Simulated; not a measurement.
A periodic model of amorphous Au24Cu14Si8Ag3:

```
CELL_PARAMETERS angstrom
      9.16827     0.70414     0.47646
      0.70414     9.46941     0.66008
      0.47646     0.66008     9.24170
ATOMIC_POSITIONS crystal
  Au 0.76309 0.31485 0.17586
  Au 0.58545 0.28605 0.94503
  Au 0.40404 0.79496 0.56307
  Au 0.00916 0.42203 0.28451
  Au 0.32894 0.93940 0.22662
  Au 0.04846 0.12208 0.26125
  Au 0.28329 0.53777 0.55507
  Au 0.47398 0.06671 0.41974
  Au 0.72123 0.87138 0.55137
  Au 0.50545 0.37051 0.37472
  Au 0.56681 0.73667 0.83181
  Au 0.33540 0.25185 0.16218
  Au 0.84228 0.08841 0.95989
  Au 0.80386 0.52308 0.92729
  Au 0.09533 0.07396 0.76885
  Au 0.07550 0.70071 0.37276
  Au 0.55950 0.49087 0.69295
  Au 0.04121 0.66294 0.07162
  Au 0.74955 0.61739 0.21936
  Au 0.85155 0.90645 0.23628
  Au 0.88675 0.58600 0.61666
  Au 0.61385 0.87377 0.07704
  Au 0.29687 0.39259 0.86608
  Au 0.56974 0.03856 0.80982
  Cu 0.83803 0.06920 0.66553
  Cu 0.28180 0.68431 0.86220
  Cu 0.29807 0.10170 0.95759
  Cu 0.10978 0.77706 0.64648
  Cu 0.09882 0.94183 0.04793
  Cu 0.23603 0.29242 0.44340
  Cu 0.34721 0.18634 0.67108
  Cu 0.82567 0.31568 0.74038
  Cu 0.76406 0.40392 0.46374
  Cu 0.09661 0.36076 0.68419
  Cu 0.45190 0.66787 0.31610
  Cu 0.75706 0.13994 0.41510
  Cu 0.26499 0.50874 0.25356
  Cu 0.19678 0.02242 0.50079
  Si 0.97425 0.93252 0.46597
  Si 0.59991 0.24342 0.61776
  Si 0.65194 0.65858 0.46882
  Si 0.33924 0.92338 0.79010
  Si 0.28402 0.73880 0.11212
  Si 0.99138 0.23744 0.51487
  Si 0.61666 0.10257 0.17541
  Si 0.06322 0.56856 0.82530
  Ag 0.86055 0.81940 0.84601
  Ag 0.03434 0.29096 0.98879
  Ag 0.49906 0.53571 0.07042
```

The numbers are results of PBE, scalar-relativistic without spin-orbit coupling (plane waves to 420 eV, PAW), not measurements. Neutral PBE cell, which sets pressure and energy (the geometry was relaxed on a single k-point): sampling: a 2×2×2 Γ-centred mesh; Fermi-Dirac width 0.1 eV; no spin polarisation.

A CHGNet melt-quench gave the starting glass, which DFT then relaxed. The hot cell started wider than the set density and was brought back towards it in steps. It is the lowest in DFT energy of 3 quenches. It is a model cell: composition and starting density were chosen by hand, and all elements were melted together. No dispersion term was used. Its density started from a set value of 13.48 and ended at 12.93 g/cm³. The quench (nominally 67 K/ps over its main leg) was far faster than any real one, so the model tends to hold more defects than a real film. A cell of this size samples the disorder only roughly. Volume and shape were free in the relaxation.

**Question.** Give the spacing of the highest filled and lowest empty levels.

**Answer.** 
| Property | Value |
|---|---|
| Pressure on a 2×2×2 Γ-centred mesh (left over from the relaxation's coarser sampling, not a property of the glass) | 0.44 GPa |
| Largest force and stress component on that mesh (the relaxation ran on one k-point at (1/4, 1/4, 1/4)) | 0.26 eV/Å and 0.9 GPa |
| Gap on a 2×2×2 Γ-centred mesh (PBE) | none (a metal): with an odd count of electrons and no spin polarisation one band is half filled, and its levels spread over 0.37 eV across the mesh |

Cut-offs for bonds: Au-Au 3.36 Å, Au-Cu 3.08 Å, Au-Si 2.90 Å, Au-Ag 3.37 Å, Cu-Cu 3.10 Å, Cu-Si 2.92 Å, Cu-Ag 3.32 Å, Si-Si 2.66 Å, Si-Ag 3.07 Å, Ag-Ag 3.48 Å.
